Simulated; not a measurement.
```xyz
20
Lattice="4.2195 4.2232 0.0011 -4.2205 4.2243 0.0004 0.0007 0.0015 8.4413" Properties=species:S:1:pos:R:3 pbc="T T T"
Ba    -0.0026    -0.0078     0.0129
Ba    -0.0039    -0.0091     4.2273
Ba    -0.0038     4.2156     0.0126
Ba    -0.0037     4.2150     4.2291
Zr     2.1066     2.1032     2.1208
Zr     2.1069     2.1041     6.3414
Hf    -2.1134     2.1037     2.1203
Zr    -2.1131     2.1046     6.3410
O      2.0075     2.1391     0.0118
O      2.2060     2.0676     4.2298
O     -2.0158     2.0671     0.0171
O     -2.2107     2.1407     4.2238
O     -2.1589     4.2098     2.0846
O     -2.0542     4.2162     6.3784
O      2.1518     4.2211     2.1575
O      2.0481     4.2163     6.3049
O     -0.0093     2.1487     2.2178
O     -0.0032     2.0458     6.2423
O      0.0021     6.2824     2.0243
O     -0.0031     6.3865     6.4411
```

Method: PBE (plane waves to 420 eV, PAW). Spin–orbit coupling is left out; PBE gaps are too small against experiment. Its k-point mesh 4×4×3, Fermi–Dirac width 0.01 eV.

Problem. Work out the composition, order, volume and interatomic distances of this alloy cell from the coordinates above, and give its PBE gap.

Solution. A 20-atom cell of Ba(Zr,Hf)O3 started in the perovskite structure, site fractions Zr 0.750, Hf 0.250, short-range order -0.33 among the nearest mixed sites of the first mixed sublattice (0 is random, a negative value favours unlike neighbours), space group P-1 at the end.
- volume per atom: 15.05 Å³
- Ba–O bonds (within 1.22 times the sum of covalent radii): 2.986 Å on average, from 2.878 to 3.100 (48)
- Ba–Zr contacts between cations, not bonds (within 1.22 times the sum of covalent radii): 3.656 Å on average, from 3.653 to 3.659 (24)
- O–Zr bonds (within 1.22 times the sum of covalent radii): 2.115 Å on average, from 2.112 to 2.120 (18)
- Ba–Hf contacts between cations, not bonds (within 1.22 times the sum of covalent radii): 3.654 Å on average, from 3.654 to 3.655 (8)
- structure type: still a perovskite, with slightly tilted octahedra, which spread the Ba–O distances
- PBE gap over the mesh and listed points off it: 3.29 eV
